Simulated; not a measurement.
## zincblende CdS (F-43m) under biaxial stress in the (001) plane

Cell and atoms are relaxed with r2SCAN to each stress (compression positive); bands and masses by r2SCAN with spin-orbit coupling, rigid bands (plane waves, PAW). Strains are changes of length against the unloaded cell.

```xyz
2
Lattice="0.0000 2.9389 2.9389 2.9389 0.0000 2.9389 2.9389 2.9389 0.0000" Properties=species:S:1:pos:R:3 pbc="T T T"
Cd     0.0000     0.0000     0.0000
S      1.4695     1.4695     1.4695
```

```
stress (GPa)  strain [001] (%)  strain [100] (%)  gap (eV)  mₑ* [001]  mₑ* [100]  mₕ* [001]  mₕ* [100]
------------  ----------------  ----------------  --------  ---------  ---------  ---------  ---------
-2.00                    -8.39              5.20     1.283      0.155      0.162       0.32       0.91
-1.00                    -3.56              2.32     1.411      0.161      0.165       0.48       0.88
0                            0                 0     1.530      0.165      0.165       0.98       0.98
1.00                      2.96             -2.03     1.500      0.168      0.165       0.89       0.72
2.00                      5.43             -3.82     1.464      0.170      0.163       0.83       0.65
```

[001] is the normal of the loaded plane; [010] strains as [100]. Masses are conductivity masses at 300 K in electron masses.

### Question
From the two loads next to zero, find the biaxial modulus and the ratio of out-of-plane to in-plane strain.

### Answer
Between -1.00 and 1.00 GPa the strain along [100] changes by -4.35 % and that along [001] by 6.52 %. The modulus is 2.00/0.0435 = 46 GPa and the ratio of the strains 1.50 (r2SCAN, atoms relaxed). For a cubic (001) plane the ratio is 2C₁₂/C₁₁ and the modulus C₁₁ + C₁₂ − 2C₁₂²/C₁₁, which gives C₁₁ ≈ 73 GPa and C₁₂ ≈ 55 GPa.

### Question
Is the response still linear at the largest tension?

### Answer
The modulus predicts 4.35 % at -2.00 GPa; the table has 5.20 %, so the crystal is softer there.

### Question
How fast does the gap move on either side of zero load?

### Answer
Under tension, (1.411 − 1.530) eV over -1.00 GPa = 119 meV/GPa, or about -5.1 eV per unit strain; under compression, (1.464 − 1.530) eV over 2.00 GPa = -33 meV/GPa, or about 1.7 eV per unit strain. The two slopes part by 152 meV/GPa; gaps are resolved to about 0.01 eV, which allows 15 meV/GPa, so they differ, even in sign: the gap has a turning point near zero load.

### Question
Take the carrier density and the relaxation time as fixed, so that ρ ∝ m*. What gauge factor (Δρ/ρ)/ε follows for current along [100] at the loads next to zero?

### Answer
holes at 1.00 GPa: (0.72/0.98 − 1)/-0.0203 ≈ 13. These are means over a finite load; the small-strain gauge factor differs, most where the load has already emptied the upper valleys or bands. Carriers and loads whose mass moves by under 12 % aren't resolved and aren't listed. The change of shape, which adds a term of order 1 to 2, and that of the scattering between valleys or bands are left out.

Masses are those of dilute carriers in rigid bands with one relaxation time, without polarons. Third decimals of gaps are kept for the arithmetic. Every relaxation keeps the zincblende phase (space group I-4m2 under this load), so a transition, a distortion that breaks the symmetry or fracture can't show.

CdS (F-43m) is not the form stable at room temperature and pressure; it is a metastable, high-pressure, high- or low-temperature or hypothetical form.
